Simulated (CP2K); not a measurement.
**Short convergence ladders for As (R-3m, 2 atoms in the cell)**

```
As
1.0
    4.15340     0.00000     0.00000
    2.43440     3.36517     0.00000
    2.43440     1.24354     3.12698
As
2
Direct
  0.23172   0.23172   0.23172
  0.77300   0.77300   0.77300
```

Base method: PBE, GPW, DZVP-MOLOPT-SR-GTH basis, GTH-PBE potentials (GTH_POTENTIALS) in CP2K.

Base settings: CUTOFF = 400 Ry; REL_CUTOFF = 50 Ry; SMEAR/METHOD = FERMI_DIRAC; ELECTRONIC_TEMPERATURE = 1160.45 K; KPOINTS/SCHEME = MONKHORST-PACK 4 4 4; GAMMA_CENTERED = T; XC_FUNCTIONAL = PBE; As/BASIS_SET = DZVP-MOLOPT-SR-GTH; As/POTENTIAL = GTH-PBE-q5; METHOD = GPW.

**The setting basis**

Level: DFT PBE, GPW, GTH-PBE potentials. The MOLOPT-SR-GTH rows take them from GTH_POTENTIALS, the MOLOPT-PBE-GTH-q5 rows from POTENTIAL_UZH, so steps between the two families change the potential file as well as the basis.

Moved along: ADDED_MOS, As/BASIS_SET.

The second cell is the first with its lattice scaled by 0.98.

The mesh stays at the base's, so the ladder's end is converged at best in this setting alone.

The sets are ordered by size and need not be nested.

Only quantities that move along the ladder and can be compared are tabulated.

| basis (functions) | energy of the compressed cell less the first (meV/atom) | pressure (GPa) | largest difference of a force vector from the last step's (eV/Å) |
|---|---|---|---|
| SZV-MOLOPT-SR-GTH (8) | 97.41 | 8.85 | 0.730 |
| DZVP-MOLOPT-PBE-GTH-q5 (26) | 32.53 | 1.55 | 0.015 |
| DZVP-MOLOPT-SR-GTH (26) | 31.34 | 1.42 | 0.083 |
| TZVP-MOLOPT-PBE-GTH-q5 (34) | 31.50 | 1.43 | 0.008 |
| TZVP-MOLOPT-SR-GTH (34) | 30.53 | 1.30 | 0.034 |
| TZV2P-MOLOPT-SR-GTH (44) | 30.62 | 1.32 | 0.021 |
| TZV2P-MOLOPT-PBE-GTH-q5 (58) | 27.39 | 0.95 | 0.000 |

Coarsest basis (functions) that holds the forces within 0.01 eV/Å: not settled: the last two steps still differ by 0.021 eV/Å, over half the tolerance, so the ladder does not show it.

Coarsest basis (functions) that holds the pressure within 1 GPa of the last step, with all finer ones: DZVP-MOLOPT-PBE-GTH-q5 (26); the step before is off by 7.9 GPa.

Coarsest basis (functions) that holds the energy of the compressed cell less the first within 2 meV/atom: not settled: the last two steps still differ by 3.2 meV/atom, over half the tolerance, so the ladder does not show it.

Two neighbours can agree and both be off: DZVP-MOLOPT-SR-GTH (26) and TZVP-MOLOPT-PBE-GTH-q5 (34) differ by 0.16 meV/atom in the energy of the compressed cell less the first, yet lie about 4.1 meV/atom from the last step.

**The setting rel cutoff**

The second cell is the first with its lattice scaled by 0.98.

The mesh stays at the base's, so the ladder's end is converged at best in this setting alone.

Only quantities that move along the ladder and can be compared are tabulated.

| REL_CUTOFF | free energy less the last step's (meV/atom) | energy of the compressed cell less the first (meV/atom) | pressure (GPa) | largest difference of a force vector from the last step's (eV/Å) |
|---|---|---|---|---|
| 10 Ry | -287.33 | 105.20 | 11.22 | 0.229 |
| 20 Ry | -0.06 | 31.38 | 1.42 | 0.000 |
| 30 Ry | -0.38 | 31.47 | 1.43 | 0.000 |
| 40 Ry | -0.02 | 31.35 | 1.42 | 0.000 |
| 50 Ry | 0.00 | 31.34 | 1.42 | 0.000 |
| 60 Ry | 0.00 | 31.34 | 1.42 | 0.000 |
| 80 Ry | 0.00 | 31.34 | 1.42 | 0.000 |
| 100 Ry | 0.00 | 31.34 | 1.42 | 0.000 |

Coarsest REL_CUTOFF that holds the pressure within 0.05 GPa of the last step, with all finer ones: 20 Ry; the step before is off by 9.8 GPa.

Coarsest REL_CUTOFF that holds the forces within 0.02 eV/Å of the last step, with all finer ones: 20 Ry; the step before is off by 0.23 eV/Å.

Coarsest REL_CUTOFF that holds the energy of the compressed cell less the first within 0.2 meV/atom of the last step, with all finer ones: 20 Ry; the step before is off by 74 meV/atom.

On the base run: the starting cell has typed, rounded lattice constants, without a prior relaxation at this level. Its lattice was rescaled by up to half a per cent. One atom was moved a little off its site on purpose. Values carry the incompleteness of an atom-centred basis. Without a gap this mesh is coarse (it stands for a supercell whose shortest vector is 15 Å).
